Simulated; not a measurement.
Consider interstitial Na in silicon, charge state +1. The step: a direct jump of one Na atom; the atom moves 2.36 Å along (0.25, -0.25, -0.25) of the unit cell; the moving atom starts with neighbours 4 Si at 2.52, 6 Si at 2.79 Å and ends with 4 Si at 2.52, 6 Si at 2.79 Å. DFT values are from the program (plane-wave PAW, 420 eV unless said) in a cell of 64 host sites, spin-restricted, static, with no finite-size correction. The charge state is imposed; whether it is stable for some Fermi level was not computed. Sites that were not tried may lie lower. For the PBE band: the saddle point's order was not checked, and it lies on a symmetry element of the cell, where a band can be held.

```json
[
 {"Level": "CHGNet universal potential (has no charge state), its own band", "Forward barrier (eV)": "0.59", "Cost of the band or of the saddle's single point": "-"},
 {"Level": "PBE, a 2×2×2 k-point mesh shifted by half a step, band relaxed", "Forward barrier (eV)": "1.11", "Cost of the band or of the saddle's single point": "around 30 core-minutes (rough)"},
 {"Level": "PBE, a 3×3×3 k-point mesh shifted by half a step, same geometries", "Forward barrier (eV)": "1.10", "Cost of the band or of the saddle's single point": "very roughly 8 core-minutes"},
 {"Level": "r2SCAN at 500 eV, a 2×2×2 k-point mesh shifted by half a step, same geometries", "Forward barrier (eV)": "[?]", "Cost of the band or of the saddle's single point": "around 4 core-minutes (rough)"}
]
```

Complete the blanks.


- r2SCAN at 500 eV, a 2×2×2 k-point mesh shifted by half a step, same geometries, Forward barrier (eV): 1.19

The program is a first-principles code.
